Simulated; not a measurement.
We look at the reaction energy. Reaction: Ti3SiC2 (P6₃/mmc) + Au (fcc) → Ti3AuC2 (P6₃/mmc) + Si (diamond). The sign is products less reactants.

Ti3AuC2 (P6₃/mmc), 12 atoms in the cell; this is a structure built by hand that this text hasn't matched to a measured one; spin state with PBE: run without spin, k-point mesh 12×12×2 on the run's own vectors.
```xyz
12
Lattice="3.0835 0.0000 0.0000 -1.5417 2.6704 0.0000 0.0000 0.0000 18.6369" Properties=species:S:1:pos:R:3 pbc="T T T"
Ti     1.5417     0.8901     6.9430
Ti     0.0000     1.7802    11.6939
Ti     0.0000     1.7802    16.2615
Ti     1.5417     0.8901     2.3755
Ti     0.0000     0.0000     9.3185
Ti     0.0000     0.0000     0.0000
Au     0.0000     0.0000    13.9777
Au     0.0000     0.0000     4.6592
C      0.0000     1.7802     8.0216
C      1.5417     0.8901    10.6153
C      1.5417     0.8901    17.3401
C      0.0000     1.7802     1.2968
```

Si (diamond, Fd-3m), 2 atoms in the cell, k-point mesh 10×10×10 on the run's own vectors. Conventional cell: a = b = c = 5.4700 Å, α = β = γ = 90.00°.

Ti3SiC2 (P6₃/mmc), 12 atoms in the cell; spin state with PBE: run without spin, k-point mesh 12×12×2 on the run's own vectors.
```
CELL_PARAMETERS angstrom
      3.07249     0.00000     0.00000
     -1.53625     2.66086     0.00000
      0.00000     0.00000    17.73095
ATOMIC_POSITIONS crystal
  Ti 0.66667 0.33333 0.36525
  Ti 0.33333 0.66667 0.63475
  Ti 0.33333 0.66667 0.86525
  Ti 0.66667 0.33333 0.13475
  Ti 0.00000 0.00000 0.50000
  Ti 0.00000 0.00000 0.00000
  Si 0.00000 0.00000 0.75000
  Si 0.00000 0.00000 0.25000
  C  0.33333 0.66667 0.42770
  C  0.66667 0.33333 0.57230
  C  0.66667 0.33333 0.92770
  C  0.33333 0.66667 0.07230
```

Au (fcc, Fm-3m), 1 atom in the cell, k-point mesh 24×24×24 on the run's own vectors. Conventional cell: a = 4.158 Å, b = 4.158 Å, c = 4.158 Å, α = 90.00°, β = 90.00°, γ = 90.00°.

Plane-wave PAW calculations with the program, its default PAW set, cutoff 420 eV, 500 eV for r2SCAN. The structures are at rest with PBE; other levels are single points on them. Neutral cells; Fermi-Dirac smearing of at most 0.10 eV in the solids, energies taken to zero width. The lattices are those relaxed with PBE, so at other levels the solids can be strained, which adds to the spread. A dispersion term (D3(BJ), or D4 for r2SCAN) was computed beside these levels and is taken off wherever the name lacks it. Nuclei at rest; no vibrational terms. No structure search was made; lower ones may exist. The runs are scalar-relativistic, without spin-orbit coupling.

Q: Estimate the value that r2SCAN returns for this input.

A: 0.47 eV, for Ti3SiC2 (P6₃/mmc) + Au (fcc) → Ti3AuC2 (P6₃/mmc) + Si (diamond).

Q: How does the value move with the functional?

A: 
```tsv
Method	value (eV)	less r2SCAN
PBE	0.53	0.06
```

The levels span 0.06 eV, from r2SCAN (0.47) to PBE (0.53).
